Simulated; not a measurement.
The reference is Sr in the fcc (Cu type) structure (space group Fm-3m, No. 225; a = 6.029 Å). Axes: x, y, z lie along the cube axes.

Level of theory: PBE/PAW, without spin-orbit coupling.

Base values:

```
Item                             Value
-----------------------------  -------
Pressure                       0.0 GPa
Shortest interatomic distance  4.263 Å
Band gap                          zero
```

Modification: uniaxial strain ε_zz = +2.50 %, all other strain components held at zero; the atoms relax in the strained cell.

Task: What does the calculation give for the energy relative to the base after the change?

Result: The energy goes up by 1.5 meV/atom.

Task: Estimate the effect on the pressure.

Result: The pressure (mean of the normal stresses, compression positive) goes from zero to -0.3 GPa.

Task: How does this affect the shortest interatomic distance?

Result: The shortest interatomic distance is still 4.263 Å.

Task: Estimate the effect on the band gap.

Result: The band gap is still zero.

Stability against distortions was not tested.
